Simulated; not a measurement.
Base system: Cs₂AgBiBr₆ (space group Fm-3m, No. 225; a = 11.4791 Å). Axes: x, y, z lie along the cube axes.

All numbers come from PBE (PAW; 420 eV plane waves; scalar-relativistic without spin-orbit coupling).

One thing is altered: the cell is compressed by 2.25 % along z with no lateral relaxation, atoms relaxed at fixed cell.

### Question
Predict the stress tensor and what it implies for the stiffness.

### Answer
Stress of the strained cell less that of the base (GPa, compression positive):
```
   0.37    0.00    0.00
   0.00    0.37    0.00
   0.00    0.00    0.86
```

Then −Δσ_ii/ε with ε = -0.0225 gives secant stiffness values (nonlinear terms included at this strain): C33 ≈ 38 GPa, C13 ≈ 16 GPa and C23 ≈ 16 GPa.

Whether these cells are dynamically stable was not tested.
